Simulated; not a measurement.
Step 1 of the relaxation of Cu on the Ga site in wurtzite GaN, charge −1: positions (Å) and forces (eV/Å). Computed with PBE, PAW (plane waves to 420 eV). 2×2×2 shifted k-points, spin-polarised from a moment of 1 μB. The relaxation began from the geometry relaxed at the charge before, with small random moves. Other starts of this defect can end lower.

```
96
Lattice="9.6554 0.0000 0.0000 0.0000 11.1491 0.0000 0.0000 0.0000 10.4862" Properties=species:S:1:pos:R:3:forces:R:3 pbc="T T T"
Cu     0.0114     1.8376     5.3363    0.0782    0.1766   -0.1904
Ga     0.0223     3.6939     2.6736   -0.2171   -0.0085   -1.3814
Ga     1.6386     0.9479     2.6402   -0.4639   -0.3397   -0.5881
Ga     1.5940     4.6555     5.2285    0.3341   -0.0784   -0.0324
N     -0.0028     1.8220     1.9474    0.3754    0.4999    0.3438
N      0.0308     3.8324     4.5286   -0.0995   -0.8280    0.8180
N      1.6629     0.9016     4.5509   -0.2132    0.3499    0.3490
N      1.6203     4.6457     1.9637   -0.0253   -0.1507    0.0500
Ga     0.0083     1.8545    10.4612   -0.2258   -0.1033    0.0660
Ga     0.0197     3.7061     7.8805   -0.3381    0.2922   -0.2118
Ga     1.6278     0.9484     7.8612   -0.0654   -0.4276    0.0947
Ga     1.6128     4.6396    10.4827    0.1293    0.2292    0.0885
N     -0.0019     1.8492     7.3876    0.7606    0.4809   -0.8733
N      0.0097     3.7353     9.8527   -0.0378   -0.1123    0.0120
N      1.6290     0.9123     9.8531    0.0164    0.1792   -0.1405
N      1.6122     4.6419     7.1797   -0.0030   -0.0057    0.5116
Ga     0.0069     7.4268     5.2264   -0.1185   -0.1602    0.3231
Ga     0.0063     9.2854     2.6199   -0.0191   -0.0940    0.0429
Ga     1.6140     6.4900     2.6260    0.0422    0.1098   -0.0833
Ga     1.5769    10.2557     5.2073    0.5878   -0.5113    0.3161
N      0.0041     7.4220     1.9665    0.0470    0.0176    0.1575
N      0.0152     9.2634     4.6221   -0.3957    0.5496   -0.5746
N      1.6245     6.5172     4.6026    0.0242    0.0233   -0.1729
N      1.6096    10.2015     1.9599    0.0918    0.2742    0.2709
Ga    -0.0001     7.4339    10.4827    0.1342    0.0143   -0.0816
Ga     0.0004     9.2999     7.8469   -0.1201   -0.0082    0.0710
Ga     1.6135     6.4991     7.8486    0.0452    0.0333    0.1288
Ga     1.6113    10.2212    10.4834    0.0147   -0.2090   -0.0080
N      0.0104     7.4329     7.2138   -0.1152   -0.0684   -0.0667
N      0.0015     9.2896     9.8318    0.0506    0.0087   -0.0364
N      1.6198     6.5115     9.8340   -0.0935   -0.1642   -0.0522
N      1.6010    10.2134     7.1828    0.2472    0.3332    0.2990
Ga     3.2185     1.8498     5.2251   -0.2215    0.1446    0.3019
Ga     3.2205     3.7072     2.6191    0.0515    0.2526   -0.0640
Ga     4.8294     0.9429     2.6413    0.2559   -0.0982   -0.3158
Ga     4.8289     4.6303     5.2381   -0.1691    0.0515   -0.0390
N      3.2253     1.8655     1.9637    0.1262   -0.0607    0.0418
N      3.1940     3.6984     4.5883    0.3491    0.2701    0.0628
N      4.8310     0.9451     4.6082    0.1050   -0.0809   -0.0245
N      4.8291     4.6472     1.9662    0.0163   -0.0873    0.1089
Ga     3.2237     1.8482    10.4840    0.0632    0.0897   -0.0519
Ga     3.2195     3.7046     7.8504    0.0507    0.4558    0.0894
Ga     4.8362     0.9390     7.8501    0.1835   -0.2362    0.2234
Ga     4.8327     4.6314    10.4808    0.0783    0.1735    0.0075
N      3.2486     1.8777     7.2275   -0.2948   -0.3481   -0.4048
N      3.2293     3.7171     9.8309   -0.1675   -0.1506   -0.0593
N      4.8279     0.9257     9.8313    0.0111    0.0486   -0.0529
N      4.8346     4.6459     7.2125   -0.0712   -0.2125   -0.0282
Ga     3.2306     7.4279     5.2402    0.0295    0.0774    0.0865
Ga     3.2171     9.2934     2.6283    0.0659   -0.0915   -0.0566
Ga     4.8378     6.4995     2.6236   -0.0678    0.0363   -0.0896
Ga     4.8379    10.2365     5.2245   -0.0944   -0.2390    0.1750
N      3.2229     7.4325     1.9769    0.0116   -0.0597    0.0312
N      3.2397     9.2720     4.5993   -0.2544    0.3709   -0.0348
N      4.8362     6.4925     4.5986   -0.0486   -0.0679   -0.0537
N      4.8297    10.2188     1.9748   -0.0109    0.1761    0.0864
Ga     3.2232     7.4347    10.4907    0.0268   -0.0478   -0.0579
Ga     3.2254     9.2990     7.8547   -0.1716   -0.0953   -0.0592
Ga     4.8344     6.4922     7.8631    0.0383    0.1539    0.0118
Ga     4.8372    10.2228    10.4827   -0.0681   -0.0580    0.0393
N      3.2299     7.4257     7.2174   -0.0142    0.0731   -0.0200
N      3.2242     9.2861     9.8373    0.0003    0.1046   -0.0805
N      4.8280     6.4985     9.8359    0.0895   -0.0366    0.0620
N      4.8305    10.2244     7.2122   -0.0437    0.1075   -0.0937
Ga     6.4739     1.8605     5.2568   -0.4453    0.1300   -0.0033
Ga     6.4497     3.7132     2.6210   -0.2041   -0.0993   -0.3315
Ga     8.0841     0.9263     2.6712   -0.5028   -0.0132   -1.2534
Ga     8.0936     4.5999     5.2019   -0.7385    0.5242    0.5216
N      6.4347     1.8626     1.9570    0.1381   -0.1408    0.2948
N      6.4156     3.7043     4.5722    0.4730    0.0554    0.3861
N      7.9460     0.8925     4.5364    0.7074    0.3354    0.7720
N      8.0360     4.6448     1.9631    0.3273   -0.0777    0.1963
Ga     6.4387     1.8526    10.4824    0.0810   -0.0089    0.0538
Ga     6.4482     3.7046     7.8536   -0.1539    0.1633    0.1528
Ga     8.0884     0.9705     7.8456   -0.6815   -1.0175    0.7493
Ga     8.0492     4.6480    10.4879   -0.0025   -0.0063    0.0057
N      6.4666     1.8484     7.2411   -0.3086    0.1781   -0.4602
N      6.4466     3.7162     9.8288   -0.0632   -0.0437    0.0186
N      8.0314     0.9147     9.8487    0.1758    0.1939   -0.0571
N      8.0162     4.6523     7.2225    0.7261   -0.2473   -0.3904
Ga     6.4377     7.4379     5.2380    0.0400   -0.1341    0.1625
Ga     6.4415     9.2950     2.6334    0.0366   -0.0380   -0.1329
Ga     8.0557     6.4949     2.6308   -0.1346    0.0298   -0.1623
Ga     8.0665    10.2883     5.2168   -0.2227   -1.0808    0.6096
N      6.4393     7.4356     1.9675    0.0731   -0.0588    0.1535
N      6.4334     9.2761     4.6039    0.1911    0.3028   -0.0702
N      8.0375     6.5131     4.5960    0.1303   -0.2046    0.0217
N      8.0578    10.2027     1.9654   -0.0563    0.1154    0.2864
Ga     6.4455     7.4287    10.4868   -0.1117    0.0751   -0.0953
Ga     6.4388     9.2957     7.8524   -0.0655   -0.0500    0.1606
Ga     8.0500     6.5004     7.8578    0.0135    0.0857   -0.0732
Ga     8.0518    10.2230    10.4898   -0.0844   -0.0386   -0.1352
N      6.4413     7.4338     7.2172   -0.0621   -0.0062   -0.0090
N      6.4340     9.2894     9.8364    0.0873   -0.0677    0.0040
N      8.0547     6.5071     9.8328   -0.0670   -0.0527    0.0244
N      8.0247    10.2241     7.2407    0.4217    0.2788   -0.5906
```

The cell's energy here lies 0.48 eV above the relaxed end, reached after 10 steps.
